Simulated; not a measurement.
**A computed series for HfO2: carrier doping**

Consider HfO₂ (space group P4_2/nmc, No. 137).

```
CELL_PARAMETERS angstrom
      3.60482     0.00000     0.00000
      0.00000     3.60482     0.00000
      0.00000     0.00000     5.26502
ATOMIC_POSITIONS crystal
  Hf 0.00000 0.00000 0.00000
  Hf 0.50000 0.50000 0.50000
  O  0.00000 0.50000 0.19324
  O  0.00000 0.50000 0.69324
  O  0.50000 0.00000 0.30676
  O  0.50000 0.00000 0.80676
```

Carriers are added at fixed cell with a uniform background; the Fermi–Dirac width is that of 300 K.

Calculations: DFT with PBE, PAW potentials and a 420 eV plane-wave cutoff, no SOC, earlier PAW set.

Notes on the quantities. Fermi level from band edge: Fermi level relative to the doped band's edge (positive inside the band; to 0.05 eV).

```tsv
variant	Fermi level from band edge	gap between the host's bands	largest internal atomic displacement
undoped	–	4.67 eV	–
electrons 3.0×10^21 cm⁻³	+0.40 eV	4.66 eV	–
electrons 7.0×10^21 cm⁻³	+0.50 eV	4.67 eV	0.012 Å
electrons 1.0×10^22 cm⁻³	+0.55 eV	4.67 eV	0.016 Å
electrons 2.0×10^22 cm⁻³	+0.70 eV	3.51 eV	0.299 Å
holes 3.0×10^21 cm⁻³	+0.10 eV	4.74 eV	0.012 Å
holes 7.0×10^21 cm⁻³	+0.15 eV	4.77 eV	0.040 Å
holes 1.0×10^22 cm⁻³	+0.55 eV	3.86 eV	0.293 Å
holes 2.0×10^22 cm⁻³	+0.70 eV	4.27 eV	0.299 Å
```

Carriers are added with a uniform compensating background; total energy and stress of such cells depend on the potential's zero and are not compared; many-body gap narrowing is missing at this level. With Hf present, leaving out spin-orbit coupling can change the band edges. Stability against distortions was not tested. This is not the structure that HfO2 has at room temperature and ambient pressure.
